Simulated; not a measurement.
Consider the surface energy of the Ta(110) slab, the mean of its two faces. Reaction: 6 Ta (bcc) → cell A.

A: a slab of Ta (bcc, Im-3m) cut along (110), 6 atoms, oblique cell of 2.88 × 4.70 Å (7.8 Å²), symmetry Cmme, 11.5 Å thick under 16 Å of vacuum, in-plane vectors held at the crystal's; planes from bottom to top: Ta × 6; all atoms within 0.5 Å of the crystal's sites, so no reconstruction; spin state with PBE: run without spin.

Method: PAW, neutral cells at 0 K with nuclei at rest, on structures from PBE. The program runs with its PAW set soft_1. Other levels take these structures. The lattices are those relaxed with PBE, so at other levels the solids can be strained, which can shift their values either way. A dispersion term was computed beside PBE (D3(BJ)) and r2SCAN (D4) only, and is taken off here. The runs are scalar-relativistic, without spin-orbit coupling.

Measured surface energy, not of this face alone: 2.90 J/m² (averaged over many facets (from liquid surface tension); as tabulated in arXiv:1904.00263). It is no value for one ideal face, so it sets the scale and ranks no level.

Task: What do the levels (PBE, LDA, PBEsol, RPBE, r2SCAN) give beside the measured value?

Result: 
```json
[
 {"Functional": "PBE", "computed (J/m²)": "2.37", "computed less measured": "-0.53"},
 {"Functional": "LDA", "computed (J/m²)": "2.66", "computed less measured": "-0.24"},
 {"Functional": "PBEsol", "computed (J/m²)": "2.60", "computed less measured": "-0.30"},
 {"Functional": "RPBE", "computed (J/m²)": "2.23", "computed less measured": "-0.67"},
 {"Functional": "r2SCAN", "computed (J/m²)": "2.57", "computed less measured": "-0.33"}
]
```

The levels span 0.43 J/m², from RPBE (2.23) to LDA (2.66).
